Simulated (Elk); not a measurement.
# A series of runs on FeCo (Pm-3m, 2 atoms in the cell)

```xyz
2
Lattice="2.8674 0.0000 0.0000 0.0000 2.8674 0.0000 0.0000 0.0000 2.8674" Properties=species:S:1:pos:R:3 pbc="T T T"
Fe     0.0000     0.0000     0.0000
Co     1.4337     1.4337     1.4337
```
Moments meant for the start (each program seeds them in its own way; μB, in the order of the atoms Fe Co): 4.0 3.0.

Base run A: PBE, all-electron FP-LAPW, Elk's shipped species files, APW+lo basis with extra local orbitals (Elk), self-consistent single point.

Its settings: xctype = 20; spinpol = true; rgkmax = 8; stype = 0; swidth = 0.00367493 Ha; ngridk = 9 9 9; reducebf = 0.8; tforce = true; gmaxvr = 18 1/bohr; lmaxapw = 10; lmaxo = 8; nxlo = 2; lorbcnd = true; lradstp = 2; nrmtscf = 2; rmtscf = 0.92; lmaxi = 4; nempty = 12 per atom; maxscl = 100; bfcmt = [[0.0, 0.0, -2.0], [0.0, 0.0, -1.5]].

The starting cell comes from a database of computed structures (which also holds hypothetical and non-ambient phases and stackings), without a prior relaxation at this level. Its lattice was rescaled by a random factor within 2.5 % of one. The magnetic order is the one reached from the typed start; others were not searched systematically. Values depend on the basis (sphere radii, cutoffs, local orbitals), which need not be converged.

ΔE is the total energy (no entropy term) per atom less that of run A. 

Run A gave: size of the net moment (μB/atom) 2.28; k-points 35.

Runs:
- B: swidth, ngridk = 0.00110248 Ha, 6 6 6
- C: swidth, ngridk = 0.00367493 Ha, 6 6 6
- D: swidth, ngridk = 0.0110248 Ha, 6 6 6
- E: swidth, ngridk = 0.00110248 Ha, 8 8 8
- F: swidth, ngridk = 0.00367493 Ha, 8 8 8
- G: swidth, ngridk = 0.0110248 Ha, 8 8 8
- H: swidth, ngridk = 0.00110248 Ha, 9 9 9
- I: swidth, ngridk = 0.0110248 Ha, 9 9 9
- J: swidth, ngridk = 0.00110248 Ha, 11 11 11
- K: swidth, ngridk = 0.00367493 Ha, 11 11 11
- L: swidth, ngridk = 0.0110248 Ha, 11 11 11

Problem. What does run I change against A?

Solution. The total energy goes up by 13.8 meV/atom and the size of the net moment goes from 2.28 to 2.24 μB/atom.

Problem. What does run K change against A?

Solution. The total energy falls by 1.3 meV/atom and the size of the net moment hardly changes (2.28 to 2.27 μB/atom).

```json
[
 {"run": "A", "ΔE (meV/atom)": "0.00", "size of the net moment (μB/atom)": "2.28", "k-points": "35"},
 {"run": "B", "ΔE (meV/atom)": "0.11", "size of the net moment (μB/atom)": "2.38", "k-points": "20"},
 {"run": "C", "ΔE (meV/atom)": "1.81", "size of the net moment (μB/atom)": "2.37", "k-points": "20"},
 {"run": "D", "ΔE (meV/atom)": "15.1", "size of the net moment (μB/atom)": "2.34", "k-points": "20"},
 {"run": "E", "ΔE (meV/atom)": "-4.0", "size of the net moment (μB/atom)": "2.32", "k-points": "35"},
 {"run": "F", "ΔE (meV/atom)": "-2.7", "size of the net moment (μB/atom)": "2.32", "k-points": "35"},
 {"run": "G", "ΔE (meV/atom)": "10.9", "size of the net moment (μB/atom)": "2.29", "k-points": "35"},
 {"run": "H", "ΔE (meV/atom)": "-1.61", "size of the net moment (μB/atom)": "2.29", "k-points": "35"},
 {"run": "I", "ΔE (meV/atom)": "13.8", "size of the net moment (μB/atom)": "2.24", "k-points": "35"},
 {"run": "J", "ΔE (meV/atom)": "-2.9", "size of the net moment (μB/atom)": "2.27", "k-points": "56"},
 {"run": "K", "ΔE (meV/atom)": "-1.27", "size of the net moment (μB/atom)": "2.27", "k-points": "56"},
 {"run": "L", "ΔE (meV/atom)": "12.4", "size of the net moment (μB/atom)": "2.25", "k-points": "56"}
]
```
